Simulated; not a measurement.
Base system: WSi$_{2}$ (space group I4/mmm, No. 139; a = 3.2289 Å, c = 7.8697 Å; relaxed with 0.1 eV smearing). Axes: x, y, z lie along a, b, c of the conventional cell.

Method: PBE, no spin-orbit coupling.

Before the change:

Pressure: 0.0 GPa
Shortest interatomic distance: 4.922 bohr

The change: tensor shear ε_xz = +0.29 % (engineering shear γ = 0.0058), atoms relaxed at fixed cell.

Task: What does the calculation give for the pressure after the change?

Result: The pressure (mean of the normal stresses, compression positive) stays 0.0 GPa.

Task: What happens to the shortest interatomic distance?

Result: The shortest interatomic distance remains 4.922 bohr.

The cells carry an imposed strain or load. No phonon test of stability was made. The final runs are not spin-polarised.
